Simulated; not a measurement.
Structures of equal composition on the (115) surface of silicon: 2 pairs of surface atoms bonded, Ge on all surface atoms, Cl on every dangling bond; 2 pairs of surface atoms bonded, Ge on all atoms bonded under the surface atoms, Cl on every dangling bond. The slabs share one bottom face, and each structure is named by its start. These are constructed structures in small cells; real faces may alloy, dewet or reconstruct in larger ones, and not all known structures of the face are among them. Slabs of about 16 Å, Fermi-Dirac smearing of 0.025 eV. Bottom of the slabs: built like the top, H on every dangling bond, free. Relaxed from the named starts with such symmetry as they have, on meshes of like density; energies extrapolated to zero smearing; spin only where a row says so; no spin-orbit coupling, no U. Brackets mark spin-polarised runs, whose order is one that fits the cell. Where a second, spin-polarised start was run, the lower counts.

Level of theory: PBE (plane waves to 420 eV, PAW).

Task: Order them by energy per 1x1 cell (lowest first) at the level PBE.

Result: 2 pairs of surface atoms bonded, Ge on all atoms bonded under the surface atoms, Cl on every dangling bond (0.000 eV, gap 1.18 eV on the mesh), 2 pairs of surface atoms bonded, Ge on all surface atoms, Cl on every dangling bond (0.959 eV, gap 1.13 eV on the mesh)
